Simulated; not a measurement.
Where the default PAW files enter, the runs use the earlier of the program's two default sets.

# Evanescent states of WS2 (P6_3/mmc, 6 atoms a cell, 17.4 Å³ an atom, 2 GPa at this level) along the normal of (110)

These are r2SCAN (plane waves, PAW) values and carry that method's errors.

No gap correction and no spin-orbit coupling.

Energies count from the valence-band top; κ is the least over a 6×4 mesh across the current.

```tsv
E (eV)	κ (1/Å)	where
0.04	0.070	Γ
0.10	0.121	Γ
0.17	0.156	Γ
0.24	…	Γ
0.32	…	Γ
0.39	…	Γ
0.46	…	Γ
0.53	…	Γ
0.59	…	Γ
0.67	…	Γ
0.73	…	Γ
0.81	0.150	Γ
0.88	0.120	Γ
0.94	0.075	Γ
```

Problem. Complete the blanks.

Solution. 
- 0.24, κ (1/Å): 0.184
- 0.32, κ (1/Å): 0.197
- 0.39, κ (1/Å): 0.197
- 0.46, κ (1/Å): 0.195
- 0.53, κ (1/Å): 0.192
- 0.59, κ (1/Å): 0.189
- 0.67, κ (1/Å): 0.184
- 0.73, κ (1/Å): 0.174
